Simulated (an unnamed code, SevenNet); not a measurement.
**Bulk modulus of α-phase Li₃N at several levels of theory**

No measured value is used here.

```tsv
level (code)	value (GPa)	cell (Å³/atom)
SevenNet-0 (SevenNet)	50.2	11.22
LDA (unnamed code)	60.9	10.29
PBE (unnamed code)	53.1	11.05
r²SCAN (unnamed code)	56.2	10.88
```

Each level is taken at its own relaxed cell. Cutoffs differ between the levels. The unnamed code's density-functional and Hartree–Fock values are scalar-relativistic unless marked +SOC, with PAW data made under PBE.

Machine-learned potentials (SevenNet-0) are trained on DFT data, which may include these solids.

The unnamed code is an electronic-structure program.
